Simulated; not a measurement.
**W: point defects**

The reference is an 8-atom supercell of W in the bcc (W type) structure (space group Im-3m, No. 229) at its relaxed geometry.

```yaml
crystal:
  lattice:
    - [-3.18365, 3.18365, 3.18365]
    - [3.18365, -3.18365, 3.18365]
    - [3.18365, 3.18365, -3.18365]
  atoms:
    - { symbol: W, position: [0.00000, 0.00000, 0.00000] }
    - { symbol: W, position: [0.00000, 0.00000, 0.50000] }
    - { symbol: W, position: [0.00000, 0.50000, 0.00000] }
    - { symbol: W, position: [0.00000, 0.50000, 0.50000] }
    - { symbol: W, position: [0.50000, 0.00000, 0.00000] }
    - { symbol: W, position: [0.50000, 0.00000, 0.50000] }
    - { symbol: W, position: [0.50000, 0.50000, 0.00000] }
    - { symbol: W, position: [0.50000, 0.50000, 0.50000] }
```

One neutral defect a cell, atoms relaxed at fixed cell.

Calculations: DFT with PBE, PAW potentials and a 420 eV plane-wave cutoff, without spin-orbit coupling, earlier PAW set.

```csv
variant,largest displacement of a host atom from its site in the perfect cell,pressure
perfect supercell,–,-0.2 GPa
I on a W site,0.07 Å,11.3 GPa
Ir on a W site,0.07 Å,-2.0 GPa
Li interstitial (started 1.59 Å from the nearest host atom),…,24.9 GPa
W interstitial (started 1.68 Å from the nearest host atom),…,…
```

**Question.** Some entries are withheld; estimate them.

**Answer.** 
- Li interstitial (started 1.59 Å from the nearest host atom), largest displacement of a host atom from its site in the perfect cell: 0.36 Å
- W interstitial (started 1.68 Å from the nearest host atom), largest displacement of a host atom from its site in the perfect cell: 1.66 Å
- W interstitial (started 1.68 Å from the nearest host atom), pressure: 77.3 GPa

The cell is small, so the values are those of an ordered compound at a high defect concentration; dilute-limit values will differ. With the extra W atom, several host atoms move far from their sites, so that row describes a rearranged, strongly compressed cell and not a simple interstitial in bcc W. The Ir atom itself moves off the centre of its site, which the displacements of host atoms don't show. The final runs are not spin-polarised.
